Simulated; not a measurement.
## Response to strain in BN

Consider BN (space group P6_3/mmc, No. 194; a = 2.506 Å, c = 6.615 Å; layered, stacked along the Cartesian z axis). Axes: x lies along a and z along c of the hexagonal cell.

Strains are applied to the cell and any free atomic positions relax; under biaxial strain the out-of-plane vector relaxes too.

The values are results of PBE-D3(BJ), PAW, 420 eV (without spin-orbit coupling), not measurements.

Notes on the quantities. pressure: mean of the normal stresses, compression positive.

```tsv
change	pressure	smallest direct gap	shortest interatomic distance	out-of-plane strain
base	0.00 GPa	4.64 eV	1.447 Å	–
biaxial strain +0.60 %, plane normal [001], relaxed out of plane	-4.19 GPa	4.59 eV	1.456 Å	+0.02 %
biaxial strain +1.20 %, plane normal [001], relaxed out of plane	-8.13 GPa	4.55 eV	…	+0.10 %
biaxial strain +1.80 %, plane normal [001], relaxed out of plane	…	…	1.473 Å	+0.14 %
biaxial strain +2.40 %, plane normal [001], relaxed out of plane	-15.32 GPa	…	1.482 Å	+0.21 %
biaxial strain +3.00 %, plane normal [001], relaxed out of plane	-18.60 GPa	4.41 eV	1.491 Å	+0.25 %
```

Q: Fill in the withheld entries from the trend.

A: 
- biaxial strain +1.20 %, plane normal [001], relaxed out of plane, shortest interatomic distance: 1.464 Å
- biaxial strain +1.80 %, plane normal [001], relaxed out of plane, pressure: -11.84 GPa
- biaxial strain +1.80 %, plane normal [001], relaxed out of plane, smallest direct gap: 4.50 eV
- biaxial strain +2.40 %, plane normal [001], relaxed out of plane, smallest direct gap: 4.46 eV

Stability against distortions was not tested.
